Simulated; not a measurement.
Pt: response to strain

Start from Pt in the fcc (Cu type) structure (space group Fm-3m, No. 225; a = 3.9721 Å; relaxed with 0.1 eV smearing). Axes: x, y, z lie along the cube axes.

Strains are applied to the cell and any free atomic positions relax.

Computed with plane-wave PAW DFT at the PBE level (unnamed code 420 eV), no SOC.

Notes on the quantities. energy relative to the base: free energy F; pressure: mean of the normal stresses, compression positive.

```json
[
 {"variant": "base", "energy relative to the base": "0 meV/atom", "shortest interatomic distance": "2.809 Å", "pressure": "0.0 GPa"},
 {"variant": "uniaxial strain ε_zz = −3.00 %", "energy relative to the base": "+14 meV/atom", "shortest interatomic distance": "2.767 Å", "pressure": "8.2 GPa"},
 {"variant": "uniaxial strain ε_zz = −2.50 %", "energy relative to the base": "+9.9 meV/atom", "shortest interatomic distance": "2.774 Å", "pressure": "6.7 GPa"},
 {"variant": "uniaxial strain ε_zz = −2.00 %", "energy relative to the base": "+6.3 meV/atom", "shortest interatomic distance": "2.781 Å", "pressure": "5.3 GPa"},
 {"variant": "uniaxial strain ε_zz = −1.50 %", "energy relative to the base": "+3.5 meV/atom", "shortest interatomic distance": "2.788 Å", "pressure": "3.9 GPa"},
 {"variant": "uniaxial strain ε_zz = −1.00 %", "energy relative to the base": "+1.5 meV/atom", "shortest interatomic distance": "2.795 Å", "pressure": "2.6 GPa"},
 {"variant": "uniaxial strain ε_zz = −0.50 %", "energy relative to the base": "+0.4 meV/atom", "shortest interatomic distance": "2.802 Å", "pressure": "1.3 GPa"},
 {"variant": "uniaxial strain ε_zz = +0.50 %", "energy relative to the base": "+0.4 meV/atom", "shortest interatomic distance": "2.809 Å", "pressure": "-1.2 GPa"},
 {"variant": "uniaxial strain ε_zz = +2.00 %", "energy relative to the base": "+5.8 meV/atom", "shortest interatomic distance": "2.809 Å", "pressure": "-4.6 GPa"},
 {"variant": "uniaxial strain ε_zz = +3.00 %", "energy relative to the base": "+13 meV/atom", "shortest interatomic distance": "2.809 Å", "pressure": "-6.6 GPa"}
]
```

Whether these cells are dynamically stable was not tested. The final runs are not spin-polarised. Pt lies near a magnetic instability that expansion can trigger; it was not tested.
